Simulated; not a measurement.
The parent structure is Ta in the bcc (W type) structure (space group Im-3m, No. 229; relaxed with 0.1 eV smearing).

```
CELL_PARAMETERS angstrom
     -1.66023     1.66023     1.66023
      1.66023    -1.66023     1.66023
      1.66023     1.66023    -1.66023
ATOMIC_POSITIONS crystal
  Ta 0.00000 0.00000 0.00000
```

Cartesian axes are those of the cell as printed.

The values are results of PBE (plane waves to 420 eV, PAW, without spin-orbit coupling), not measurements.

Now apply this change: biaxial strain −3.00 %, plane normal [001], relaxed out of plane (Cartesian); in-plane vectors clamped, the third vector and the atoms free.

**Question.** Estimate the effect on the out-of-plane strain and in-plane stress.

**Answer.** The out-of-plane strain amounts to +3.91 %; the mean in-plane stress (compression positive) is +7.5 GPa.

No phonon test of stability was made. The final runs are not spin-polarised.

The program is a first-principles code.
